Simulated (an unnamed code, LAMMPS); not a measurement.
Si well of 20 atomic layers along [001] in random Si0.5Ge0.5, Ge share that oscillates in the well

Cell 16.85 × 16.85 × 60.72 Å, Si545Ge247, 792 atoms. Prepared with Tersoff's 1989 multicomponent potential (SiCGe.tersoff) (LAMMPS): minimisation of the atomic positions in a fixed cell, which is under tension (pressure -3.7 GPa with this potential, -1.3 GPa with PBE after its steps). 

That structure was relaxed on with PBE, support functions at accuracy medium on the grid of 370 eV run with the unnamed code. Basis: localised support functions (accuracy medium) on a full density matrix. k-points: zone centre alone; occupations: Fermi-Dirac, 0.010 eV; spin polarisation not allowed. Scalar-relativistic, no spin-orbit coupling.

Problem. What does DFT change in the classical structure, with the cell held fixed?

Solution. The energy falls by 0.4 meV an atom over 3 steps; atoms move by 0.013 Å root mean square, 0.04 Å at most.
```json
[
 {"quantity": "4-fold atoms (%)", "classical minimum": "100.0", "after DFT steps": "100.0"},
 {"quantity": "spread of bond angles (°)", "classical minimum": "1.2", "after DFT steps": "1.4"}
]
```
